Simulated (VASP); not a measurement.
**InAs: stress against strain**

InAs (zinc blende, F-43m, 27.434 Å³/atom and stress up to 0.01 GPa in the relaxed cell, cube axes along x, y and z) under an equal strain ε along x and y, with z held. LDA in VASP (plane waves, PAW), 480 eV, 10×10×10 Γ-centred mesh, Methfessel-Paxton smearing 0.10 eV; ions are relaxed, or left where forces stay under 0.02 eV/Å, within the symmetry of each cell. Stress is positive for a compressed cell.

Here s stands for strain and y for stress xx.

| strain (%) | stress xx (GPa) |
|---|---|
| -3.00 | ? |
| -1.50 | 2.12 |
| -1.00 | 1.38 |
| -0.50 | 0.67 |
| 0.00 | -0.01 |
| 0.50 | -0.66 |
| 1.00 | -1.28 |
| 1.50 | -1.86 |

Taking a straight line for y over the 7 complete rows: Means: s 0, y 0.051. About the means, the sum of products is -9.2950 and the sum of squares of s is 7.0000; the slope is their ratio. Least squares gives y = 0.051 - 1.3279·s. Residuals (row less fit): 0.077, 0.001, -0.045, -0.061, -0.047, -0.003, 0.081; standard error 0.064 (degrees of freedom: 5). The slope gives the elastic constants C11 + C12 = 133 ± 2 GPa (± standard error of the fit, which holds the terms cut off).

Task: What does the fit predict for y at s = -3.00, and how far is the calculated value from it?

Result: y = 0.051 - 1.3279 × (-3.0) = 4.035 GPa. The calculation gives 4.57 GPa, 0.535 GPa above the prediction (8.3 % of the range of y in the table). The row lies outside the fitted rows, so this is an extrapolation. From the scatter of the fitted rows alone, a prediction at this place has a standard error of 0.100 GPa, so the miss is 5.3 times that.

A polynomial of degree 2 through the 12 other runs of the series gives 4.54 there, so most of the miss is curvature that the fit leaves out. This level leaves no gap over 0.05 eV at strain -3.00, -1.50, -1.00, -0.50, 0.00, 0.50, 1.00 %. Rows are the converged runs of the series near zero and its far end, less any whose ions stayed unrelaxed beside relaxed ones; series whose fitted rows scatter by over a few per cent of the range, as at a crossing or softening among them, aren't shown in this form. Most that stay on the fit to the last digits aren't either.
